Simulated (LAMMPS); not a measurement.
MD from the crystal across the composition of CeO2 (fluorite) with a share x of Ce sites La and one O vacancy for every two La, which keeps the charge balanced; all at 2500 K and zero pressure.

All values are model results, not measurements: classical MD, Buckingham potential of Lewis and Catlow, J. Phys. C 18, 1149 (1985), first set, used with rigid ions (no shells), PPPM sums, short-range terms cut at 10 Å, modified for these runs by an r^-4 repulsive force inside the short-range force's maximum; code LAMMPS.

| x | volume | state | enthalpy | self-diffusion coefficient of O (not corrected for cell size) | T (K) |
|---|---|---|---|---|---|
| 0.08 | 14.861 ± 0.002 Å³/atom | superionic: O diffuses in a host lattice that stays in place | -32.941 ± 0.001 eV/atom | (4.5 ± 0.3) × 10^-6 cm²/s | 2500 |
| 0.16 | 15.183 ± 0.003 Å³/atom | superionic: O diffuses in a host lattice that stays in place | -32.345 ± 0.002 eV/atom | (5.9 ± 0.4) × 10^-6 cm²/s | 2500 |
| 0.3 | 15.797 ± 0.004 Å³/atom | superionic: O diffuses in a host lattice that stays in place | -31.235 ± 0.001 eV/atom | (6.2 ± 0.2) × 10^-6 cm²/s | 2500 |

Caution: the potential ionic pair potential lewis1985a is fitted to static crystal properties with a polarisable anion, which is rigid here.

Caution: the random arrangement on this lattice is imposed, and need not be a phase that exists in equilibrium.

Caution: a run this short can hold a crystal over, or a liquid under, the potential's own melting point, which these runs don't give.

States go by the mean squared displacement: a species diffuses where it passes 1.5 Å², still rises and gives D over 1e-6 cm²/s; a crystal has left its structure where atoms lie 0.35 Å off their sites on average or a cubic box changes its shape by 3 %, or the axial ratios of another lie 8 % off the starting cell's, which the potential's own relaxation can also do.

Errors of D are the spread over four groups of atoms in one short run; a floor of about 5 %, a picked value, is safer.

Enthalpies count from separated ions (Ce⁴⁺, La³⁺, O²⁻) at rest, not from atoms or elements, so their change with x is no measure of stability. Volumes and enthalpies are per atom present, and the number of atoms per cation falls as x grows.

Uncertainties are statistical and leave out the potential's own error.
